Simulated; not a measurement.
Take Mg₃Sb₂ (space group P-3m1, No. 164; a = 4.596 Å, c = 7.272 Å) as the base.

Levels (PAW, earlier PAW set): PBE (420 eV, no SOC); r2SCAN (500 eV, no SOC).

Levels that relaxed their own cell: PBE and r2SCAN.

```csv
level,lattice parameter a,lattice parameter c
PBE,4.596 Å,7.272 Å
r2SCAN,4.569 Å,7.250 Å
```

Measured: lattice parameter a 4.56187 Å (room temperature; as listed in arXiv:1807.00599); lattice parameter c 7.22944 Å (room temperature; as listed in arXiv:1807.00599).

Computed minus measured — lattice parameter a: PBE +0.7 %, r2SCAN +0.1 % (closest: r2SCAN); lattice parameter c: PBE +0.6 %, r2SCAN +0.3 % (closest: r2SCAN). Measured values not marked as corrected hold thermal and zero-point effects that the static-lattice runs lack.

Stability against distortions was not tested.
